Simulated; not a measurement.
Given:

```xyz
12
Lattice="4.8438 0.0000 0.0000 0.0000 4.9712 0.0000 0.0000 0.0000 7.7064" Properties=species:S:1:pos:R:3 pbc="T T T"
Te     3.4697     2.3089     4.8132
Te     3.7960     2.6623     0.9600
Te     1.3741     4.7945     6.7464
Te     1.0478     0.1767     2.8932
O      0.4950     1.2732     1.4713
O      1.9269     3.6980     5.3245
O      4.3488     3.7588     2.3819
O      2.9169     1.2124     6.2351
O      4.7422     0.6765     4.2950
O      2.5235     4.2947     0.4418
O      0.1016     3.1620     7.2646
O      2.3203     1.8091     3.4114
```

No spin polarisation.

All numbers come from r2SCAN/PAW, spin-orbit coupling left out, earlier PAW set. Γ-centred 6×6×4 mesh, Fermi–Dirac width 0.05 eV.

**Question.** Predict the width of the top valence band, stress and band gap.

**Answer.** The width of the top valence band comes out as 0.85 eV and the stress (xx, yy, zz, yz, xz, xy; compression positive) is (-1.00, -1.30, -0.39, 0.00, 0.00, 0.00) GPa. The band gap is 3.44 eV.

Spin-orbit coupling, missing from the scalar runs, can matter with Te. The cells carry an imposed strain or load. No phonon test of stability was made. The cell was made from TeO₂ (space group P2_12_12_1, No. 19) by this change: uniaxial strain ε_yy = +2.56 %.
